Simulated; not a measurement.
The parent structure is VN in the rock salt structure (space group Fm-3m, No. 225; a = 4.117 Å).

(Cell as relaxed with PBE.)

Levels (PAW): PBE (420 eV, no spin-orbit coupling); r2SCAN (500 eV, no spin-orbit coupling).

Each level relaxes its own structure.

| quantity | PBE | r2SCAN |
|---|---|---|
| volume per atom | 8.72 Å³ | ___ |
| lattice parameter a | 4.117 Å | ___ |
| band gap | zero | ___ |
| magnetic state | non-magnetic | ___ |
| largest site moment | 0.00 μB | ___ |

Q: Given the PBE results, estimate those of r2SCAN.

A: 
- volume per atom, r2SCAN: 8.63 Å³
- lattice parameter a, r2SCAN: 4.103 Å
- band gap, r2SCAN: zero
- magnetic state, r2SCAN: weakly magnetic (sensitive to the mesh)
- largest site moment, r2SCAN: 0.30 μB

PBE's volume per atom lies 0.09 Å³ above r2SCAN's (1.0 %); PBE's lattice parameter a lies 0.014 Å above r2SCAN's (0.3 %); they disagree on the magnetic state; PBE's largest site moment lies 0.30 μB below r2SCAN's; the two agree on the band gap. Neither level is exact; r2SCAN is the comparison here, not a measurement.

Other magnetic orders, which the real material may have, were not ruled out. Whether these cells are dynamically stable was not tested. Starting moments died away, wholly or in part, for the base; another magnetic solution may exist. Spin-polarised in the final run: r2SCAN base; the other runs are not.
